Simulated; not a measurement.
Starting structure for H on the 1x1 (101) surface of tetragonal ZrO2 (a metastable polymorph) (cut with top plane O), one in a 2x1 cell, started at the site 'bridge O-O (span 4.1 Å)'.

Host crystal: tetragonal ZrO2, with a band gap (PBE, scalar-relativistic without spin-orbit coupling).

```yaml
crystal:
  lattice:
    - [7.24210, 0.00000, 0.00000]
    - [0.00000, 6.40475, 0.00000]
    - [0.00000, 0.00000, 27.00000]
  atoms:
    - { symbol: O, position: [0.25000, 0.49467, 0.35904] }
    - { symbol: O, position: [0.75000, 0.49467, 0.35904] }
    - { symbol: O, position: [0.00000, 0.06303, 0.36570] }
    - { symbol: O, position: [0.50000, 0.06303, 0.36570] }
    - { symbol: Zr, position: [0.00000, 0.67594, 0.39502] }
    - { symbol: Zr, position: [0.50000, 0.67594, 0.39502] }
    - { symbol: Zr, position: [0.25000, 0.20095, 0.38846] }
    - { symbol: Zr, position: [0.75000, 0.20095, 0.38846] }
    - { symbol: O, position: [0.25000, 0.82368, 0.41356] }
    - { symbol: O, position: [0.75000, 0.82368, 0.41356] }
    - { symbol: O, position: [0.00000, 0.38992, 0.42596] }
    - { symbol: O, position: [0.50000, 0.38992, 0.42596] }
    - { symbol: O, position: [0.25000, 0.16448, 0.46710] }
    - { symbol: O, position: [0.75000, 0.16448, 0.46710] }
    - { symbol: O, position: [0.00000, 0.72735, 0.47622] }
    - { symbol: O, position: [0.50000, 0.72735, 0.47622] }
    - { symbol: Zr, position: [0.00000, 0.35134, 0.50311] }
    - { symbol: Zr, position: [0.50000, 0.35134, 0.50311] }
    - { symbol: Zr, position: [0.25000, 0.87009, 0.49689] }
    - { symbol: Zr, position: [0.75000, 0.87009, 0.49689] }
    - { symbol: O, position: [0.25000, 0.49408, 0.52378] }
    - { symbol: O, position: [0.75000, 0.49408, 0.52378] }
    - { symbol: O, position: [0.00000, 0.05695, 0.53290] }
    - { symbol: O, position: [0.50000, 0.05695, 0.53290] }
    - { symbol: O, position: [0.25000, 0.83151, 0.57404] }
    - { symbol: O, position: [0.75000, 0.83151, 0.57404] }
    - { symbol: O, position: [0.00000, 0.39775, 0.58644] }
    - { symbol: O, position: [0.50000, 0.39775, 0.58644] }
    - { symbol: Zr, position: [0.00000, 0.02048, 0.61154] }
    - { symbol: Zr, position: [0.50000, 0.02048, 0.61154] }
    - { symbol: Zr, position: [0.25000, 0.54549, 0.60498] }
    - { symbol: Zr, position: [0.75000, 0.54549, 0.60498] }
    - { symbol: O, position: [0.25000, 0.15840, 0.63430] }
    - { symbol: O, position: [0.75000, 0.15840, 0.63430] }
    - { symbol: O, position: [0.00000, 0.72676, 0.64096] }
    - { symbol: O, position: [0.50000, 0.72676, 0.64096] }
    - { symbol: H, position: [0.12500, 0.44258, 0.67133] }
```

The numbers are results of PBE (plane waves to 420 eV, PAW), not measurements.

Slab: 37 atoms, 7.6 Å thick at the start under the adsorbate (thin: gaps and levels are the slab's own); k 3x3x1, smearing 0.01 eV, dipole-corrected; 16 atoms held, the rest relaxed; no symmetry held; spin-polarised, no spin-orbit, no U, no dispersion correction. Held atoms (counted from 1): 1, 2, 3, 4, 5, 6, 7, 8, 9, 10, 11, 12, 13, 14, 15, 16.

Which atoms move most when this structure relaxes, how far, and what energy is gained?

the energy falls by 1.29 eV. The run ends with a moment of 1.0 μB a cell. At the end it is bonded to O. In PBE it is, or lies within 0.03 eV of, the lowest of the starts that converged. Moves over a fifth of the largest (Å, atoms counted from 1):

```tsv
atom	Δx	Δy	Δz
H37	-1.16	2.00	0.45
```

Path of the relaxation:

```csv
step,E − E_final (eV),largest force component (eV/Å)
1,1.291,0.333
5,1.184,0.128
8,1.063,0.240
13,0.464,1.024
16,0.216,0.421
20,0.142,0.797
24,0.016,0.271
28,0.000,0.028
```
